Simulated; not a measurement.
Consider VSi$_{2}$ (space group P6_422, No. 181; a = 4.5334 Å, c = 6.3261 Å; weakly magnetic (sensitive to the mesh)). Axes: x lies along a and z along c of the hexagonal cell.

Computed with DFT with r2SCAN, PAW potentials and a 500 eV plane-wave cutoff, scalar-relativistic without spin-orbit coupling, earlier PAW set.

Strains are applied to the cell and any free atomic positions relax.

One change was made to it. Results:

The pressure (mean of the normal stresses, compression positive) goes from zero to 5.8 GPa; the energy increases by 6.2 meV/atom.

**Question.** Name the change that was made.
A. uniaxial strain ε_xx = −1.14 %
B. tensor shear ε_xz = +3.99 %
C. isotropic strain −0.95 %

**Answer.** C, isotropic strain −0.95 %. For comparison, the energy relative to the base in the other runs: uniaxial strain ε_xx = −1.14 % gives +2.1 meV/atom; tensor shear ε_xz = +3.99 % gives +36 meV/atom.

Other magnetic orders, which the real material may have, were not ruled out. Without a gap, meshes like the base's 12×12×8 leave anisotropic stresses uncertain by several tenths of a GPa, and small strain energies with them. Whether these cells are dynamically stable was not tested. Seeded moments were not kept for isotropic strain −0.95 % and the base.
